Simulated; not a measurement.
## HgS: biaxial strain +2.50 %, plane normal [111], relaxed out of plane

Base system: HgS in the zinc blende structure (space group F-43m, No. 216; a = 5.992 Å). Axes: x, y, z lie along the cube axes.

One thing is altered: biaxial strain +2.50 %, plane normal [111], relaxed out of plane (Cartesian); in-plane vectors clamped, the third vector and the atoms free.

Computed with PBE, scalar-relativistic without spin-orbit coupling. Γ-centred 10×10×10 mesh, Fermi–Dirac width 0.05 eV.

| quantity | base | changed | shift |
|---|---|---|---|
| volume per atom | 26.89 Å³ | 27.70 Å³ | +0.81 Å³ |
| space group | F-43m (No. 216) | R3m (No. 160) | – |
| shortest interatomic distance | 2.594 Å | 2.608 Å | +0.014 Å |
| energy relative to the base (free energy F) | 0 meV/atom | +9.2 meV/atom | +9.2 meV/atom |
| pressure (mean of the normal stresses, compression positive) | 0.0 GPa | -1.4 GPa | -1.4 GPa |
| band gap | zero | zero | – |
| valley order (the lowest conduction-band minima on the path, energy above the VBM, named in the base's zone) | – | Γ 0.03 eV; L along [111] 1.23 eV | – |
| out-of-plane strain (rough) | – | -1.94 % | – |
| mean in-plane stress (compression positive) (rough) | – | -2.2 GPa | – |

Final structure (turned so that z lies along the plane normal):

```
CELL_PARAMETERS angstrom
      4.34260     0.00000     0.00000
      2.17130     3.76080     0.00000
      2.17130    -1.25360     3.39202
ATOMIC_POSITIONS crystal
  Hg 0.00633 0.99683 0.99050
  S  0.49367 0.25317 0.75950
```

Without a gap, meshes like the base's 10×10×10 leave anisotropic stresses uncertain by several tenths of a GPa, and small strain energies with them. With Hg present, leaving out spin-orbit coupling can change the band edges. Stability against distortions was not tested. All final runs are without spin polarisation. Gaps under 0.05 eV, about the width of the smearing, are given as zero. A zero or small gap of HgS can be the functional's error rather than a property of the material.
